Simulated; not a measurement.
System: antifluorite Na2O. Method: PBE (plane waves, PAW).

Settings: plane-wave cutoff 520 eV, 10×10×10 k mesh, Fermi–Dirac smearing 0.01 eV, scalar-relativistic PAW data made under PBE.

Response to compression and expansion:

```csv
V (Å³/atom),P (GPa),direct gap at Γ (eV),smallest gap on the k mesh (eV)
13.689,3.21,2.141,2.133
13.980,2.02,2.056,2.050
14.271,0.96,1.976,1.970
14.562,0.00,1.899,1.894
14.854,-0.86,1.826,1.821
15.145,-1.63,1.755,1.752
15.436,-2.33,1.688,1.685
```

A straight line through the gaps at Γ against ln V gives a volume deformation potential dE_g(Γ)/d ln V of -3.8 eV: the gap at Γ widens under compression.
